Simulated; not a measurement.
Base system: PbTe in the rock salt structure (space group Fm-3m, No. 225; a = 6.569 Å). Axes: x, y, z lie along the cube axes.

Method: Kohn–Sham DFT with the PBE functional, run with PAW and 420 eV plane waves, spin-orbit coupling left out, earlier PAW set.

For the base:

- Valley order: L along ⟨111⟩ 0.83 eV; a point along ⟨110⟩, about 0.5 Å⁻¹ from Γ 1.37 eV; a point along ⟨100⟩, about 0.3 Å⁻¹ from Γ 1.81 eV

It is then changed as follows: the symmetric strain tensor [-0.0068 0.0027 -0.0158; 0.0027 -0.0092 0.0022; -0.0158 0.0022 -0.0106]; the atoms relax in the strained cell.

Problem. What happens to the valley order?

Solution. The valley order (the lowest conduction-band minima on the path, energy above the VBM, named in the base's zone) changes from L along ⟨111⟩ 0.83 eV; a point along ⟨110⟩, about 0.5 Å⁻¹ from Γ 1.37 eV; a point along ⟨100⟩, about 0.3 Å⁻¹ from Γ 1.81 eV to L along [1-11] 0.60 eV; L along [111] 0.64 eV; L along [1-1-1] 0.77 eV; L along [11-1] 0.78 eV.

With Pb and Te present, leaving out spin-orbit coupling can change the band edges. The levels and masses belong to the bands next to the band gap. Stability against distortions was not tested.
